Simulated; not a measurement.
Band offset of MgSe/CdS (001) on Ge by the potential line-up, from a (001) superlattice of 6 double layers of MgSe and 6 of CdS (both in the zinc blende type), in-plane lattice that of Ge; the cell holds Mg6Se6Cd6S6; its two interfaces are unlike, and offsets are their mean (MgSe and CdS held in this type, which need not be the stable form). Offsets are the edge of CdS less that of MgSe.

Values marked by level come from PBE (plane waves to 420 eV, PAW); r2SCAN (plane waves to 500 eV, PAW); HSE06 (plane waves to 420 eV, PAW). Geometries and values that name no level are of the first. Spin–orbit coupling is left out; PBE gaps are too small against experiment. Its k-point mesh 6×6×1, Fermi–Dirac width 0.01 eV. HSE06 ran on meshes of its own (4×4×1, 5×5×3); its edges and gaps are taken over the mesh and over extra points off it, mostly where PBE has its edges.

```csv
quantity (eV),MgSe,CdS
valence edge over the bulk's mean potential (HSE06),-0.122,0.470
conduction edge over the same (HSE06),3.384,2.481
```

In the superlattice the mean electrostatic potential energy in CdS lies -0.333 eV against that in MgSe (PBE).

Problem. Work out the offsets.

Solution. Valence: 0.470 − (-0.122) + (-0.333) = +0.259 eV. Conduction: 2.481 − (3.384) + (-0.333) = -1.236 eV.
